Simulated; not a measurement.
# K3Sb, pressure series

Start from K₃Sb (space group P6_3/mmc, No. 194; a = 6.015 Å, c = 10.677 Å).

Cell and atoms are relaxed at each pressure.

Calculations: PBEsol, PAW, 420 eV (no spin-orbit coupling).

```json
[
 {"pressure (GPa)": "-2", "volume per atom (Å³/atom)": "55.319"},
 {"pressure (GPa)": "0", "volume per atom (Å³/atom)": "41.814"},
 {"pressure (GPa)": "0.3", "volume per atom (Å³/atom)": "40.884"},
 {"pressure (GPa)": "0.7", "volume per atom (Å³/atom)": "39.802"},
 {"pressure (GPa)": "1.5", "volume per atom (Å³/atom)": "38.030"},
 {"pressure (GPa)": "3", "volume per atom (Å³/atom)": "35.487"},
 {"pressure (GPa)": "5", "volume per atom (Å³/atom)": "33.039"},
 {"pressure (GPa)": "7.5", "volume per atom (Å³/atom)": "?"},
 {"pressure (GPa)": "10", "volume per atom (Å³/atom)": "29.120"}
]
```

Question: Fit the third-order Birch–Murnaghan form P(V) = (3B₀/2)[(V₀/V)^(7/3) − (V₀/V)^(5/3)]·[1 + (3/4)(B₀′ − 4)((V₀/V)^(2/3) − 1)] (squares taken in P) to the rows shown and predict the withheld row.

Answer: Least squares on the printed values gives V₀ = 41.834 Å³/atom, B₀ = 12.9 GPa, B₀′ = 4.2; this predicts 30.806 Å³/atom, and the run gives 30.811 Å³/atom, 0.005 higher.

Load acts through the strain it causes; cell and atoms are relaxed under it. Stability against distortions was not tested. Competing high-pressure phases were not computed. The final runs are not spin-polarised.
